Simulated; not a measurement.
Structure of silicon, N interstitial (periodic cell): The frame is taken from a snapshot of dynamics held at 1050 K (mean kinetic temperature of the stretch 1045 K), run with the CHGNet potential and a short-range wall. The name is that of the starting crystal, which the dynamics can distort; the cell is held at a set size, which can lie a per cent or two off the relaxed lattice, and any defect was built in by hand and is neutral. The stretch lasted under a few ps.

```
NSi64
1.0
   11.10193     0.00000     0.00000
    0.00000    11.10193     0.00000
    0.00000     0.00000    11.10193
Si N
64 1
Direct
  0.99666   0.01309   0.23485
  0.12751   0.35528   0.10546
  0.99860   0.23855   0.99804
  0.14757   0.14383   0.35274
  0.24871   0.00286   0.99571
  0.38458   0.39861   0.38813
  0.27550   0.26999   0.24113
  0.37240   0.13222   0.12755
  0.02133   0.98390   0.72803
  0.07816   0.37172   0.62353
  0.97589   0.22306   0.48665
  0.12745   0.11765   0.84707
  0.26559   0.01444   0.51195
  0.32255   0.37486   0.87087
  0.23398   0.25062   0.71895
  0.38116   0.11477   0.64610
  0.02907   0.47166   0.26494
  0.12305   0.88858   0.13774
  0.98749   0.74708   0.04977
  0.16229   0.62568   0.37549
  0.22525   0.52034   0.97674
  0.36433   0.88311   0.38192
  0.24587   0.75421   0.23911
  0.36674   0.64390   0.09072
  0.98141   0.48431   0.77462
  0.12026   0.86552   0.59393
  0.02120   0.73821   0.49120
  0.10053   0.64224   0.86205
  0.26851   0.50849   0.53382
  0.37810   0.87274   0.85542
  0.23084   0.76070   0.75949
  0.36610   0.63747   0.63780
  0.49755   0.01387   0.27724
  0.63008   0.35134   0.11361
  0.46466   0.27599   0.00677
  0.62267   0.11520   0.40695
  0.81159   0.93796   0.01505
  0.88890   0.36379   0.36841
  0.74502   0.23737   0.24148
  0.87208   0.11524   0.10352
  0.52320   0.01124   0.76699
  0.63046   0.40133   0.61451
  0.50659   0.25370   0.51018
  0.57974   0.19044   0.85457
  0.74843   0.99554   0.52516
  0.88496   0.36961   0.89376
  0.74652   0.25334   0.73701
  0.85062   0.12617   0.62940
  0.50722   0.49987   0.24863
  0.61527   0.90379   0.12562
  0.50370   0.77116   0.99725
  0.60065   0.62776   0.37635
  0.76057   0.49025   0.00884
  0.88888   0.87055   0.37494
  0.72683   0.76953   0.22903
  0.87823   0.59166   0.13731
  0.49988   0.50483   0.78042
  0.63434   0.86149   0.65614
  0.50869   0.75437   0.52240
  0.63859   0.63551   0.88484
  0.74230   0.50186   0.47703
  0.94751   0.83564   0.85019
  0.76929   0.72947   0.77103
  0.87685   0.62179   0.61730
  0.83549   0.81918   0.09542
```

Computed with PBE, scalar-relativistic without spin-orbit coupling (plane waves to 420 eV, PAW). Sampling: a 2×2×2 Γ-centred mesh; Fermi-Dirac width 0.02 eV; collinear spin, started from a total moment of 1 μB (at the end a net moment of 0.1 μB).

**Question.** What static pressure (without the ions' kinetic part) does the frame have on this sampling and cutoff?

**Answer.** -1.61 GPa

**Question.** Give the DFT forces beside those of the CHGNet potential, and the mean absolute difference of the components.

**Answer.** 
```
atom     Fx     Fy     Fz  Fx CHGNet  Fy CHGNet  Fz CHGNet
----  -----  -----  -----  ---------  ---------  ---------
Si1    0.39   0.19   2.18       0.36       0.07       1.64
Si2    0.97   1.92   1.14       0.53       1.21       0.78
Si3    0.93  -1.27  -1.10       0.79      -0.90      -0.65
Si4   -1.22  -1.18   1.33      -0.74      -0.73       0.95
Si5    0.24  -0.28  -0.38       0.08      -0.02      -0.17
Si6    0.08  -1.34  -0.09       0.09      -0.84      -0.05
Si7   -1.14   0.93   0.69      -0.77       0.14       0.41
Si8    0.79  -1.43   0.15       0.26      -0.65      -0.08
Si9   -1.50   1.10  -0.35      -1.20       1.00      -0.16
Si10   1.78  -0.14  -0.74       1.18      -0.16      -0.44
Si11   1.50   0.48   0.57       1.09       0.42       0.42
Si12   0.10   0.40   1.70      -0.01       0.23       0.92
Si13  -1.91  -0.93  -1.79      -1.06      -0.51      -1.14
Si14   2.22   0.29  -0.59       1.17       0.22      -0.34
Si15  -0.17   0.03   0.88      -0.20       0.14       0.65
Si16   1.07   1.64  -0.67       0.46       0.89      -0.38
Si17  -0.01   1.22  -1.13       0.03       0.96      -0.96
Si18   0.72  -0.58  -1.30       0.35      -0.41      -0.91
Si19  -1.22   0.87  -0.22      -0.57       0.42      -0.07
Si20  -1.24  -1.62   0.55      -0.92      -0.98       0.37
Si21  -0.21  -0.13   1.44       0.13      -0.21       0.87
Si22   1.24  -0.79   0.01       0.87      -0.43       0.19
Si23   1.46   0.63   0.17       0.91       0.32       0.11
Si24   0.12  -1.15   1.67       0.36      -0.94       1.33
Si25   1.35   2.70  -2.98       1.18       1.91      -2.26
Si26   2.97   2.38   1.89       2.13       1.64       1.44
Si27  -2.28  -1.67  -1.57      -1.97      -1.21      -1.41
Si28  -0.81  -0.65   0.73      -0.69      -0.30       0.39
Si29  -2.77  -2.02  -2.53      -1.79      -1.52      -1.68
Si30   0.11   1.28   1.65       0.07       0.79       0.98
Si31   0.62   0.31  -2.15       0.58       0.01      -1.21
Si32   2.23   1.22   2.49       1.58       0.99       1.67
Si33  -0.67  -0.53  -1.80      -0.31      -0.43      -0.95
Si34  -0.75   1.95   0.55      -0.50       1.23       0.43
Si35   0.07  -0.29  -0.53       0.24      -0.09      -0.56
Si36   0.84   0.93  -1.39       0.51       0.71      -0.95
Si37  -1.62   2.18  -2.55      -0.85       1.25      -1.60
Si38  -2.28   0.19  -0.37      -1.54       0.00      -0.18
Si39   0.79  -0.87   1.08       0.43      -0.49       0.74
Si40  -0.64   0.79   1.02      -0.39       0.32       0.82
Si41  -0.97  -0.95  -0.07      -0.67      -0.52      -0.09
Si42  -1.11  -1.26   1.70      -0.48      -0.97       1.05
Si43  -0.86   0.54   0.46      -0.41       0.45       0.31
Si44   0.71  -0.59  -0.27       0.46      -0.49      -0.21
Si45  -0.26  -2.46  -1.53      -0.24      -1.98      -1.41
Si46  -2.69  -1.56  -0.06      -2.11      -1.38      -0.17
Si47  -0.82   2.52   1.96      -0.82       2.14       1.60
Si48   3.04  -1.19   0.36       2.42      -0.76       0.22
Si49  -0.88  -0.03  -1.63      -0.88       0.26      -1.33
Si50  -1.14   1.04  -0.37      -0.76       0.19      -0.01
Si51   0.33  -0.20  -0.43       0.04      -0.18      -0.26
Si52   1.55   0.81   0.01       0.91       0.55       0.04
Si53  -1.52  -0.17  -0.62      -1.07      -0.02      -0.34
Si54  -1.35   0.52  -0.12      -0.80       0.42       0.13
Si55   3.25  -0.83   0.61       1.46       0.04       0.55
Si56   0.96  -0.15   2.09       0.95       0.17       1.12
Si57  -0.63   0.00  -1.61      -0.35       0.13      -0.99
Si58   0.80   0.71  -0.31       0.43       0.48      -0.25
Si59  -1.51   0.27  -0.82      -0.92       0.08      -0.55
Si60  -1.28  -1.59   1.93      -0.83      -1.03       1.06
Si61   1.68   0.72  -0.26       0.99       0.43       0.16
Si62  -1.95   0.02   1.05      -0.96      -0.52       0.56
Si63   1.45   1.72  -1.94       0.93       1.05      -1.21
Si64  -0.30  -0.97   0.00      -0.06      -0.50      -0.03
N65    1.34  -3.68   2.21       0.91      -2.11       1.10
```
(forces in eV/Å)
Mean absolute difference 0.390 eV/Å against an r.m.s. DFT component of 1.32 eV/Å.
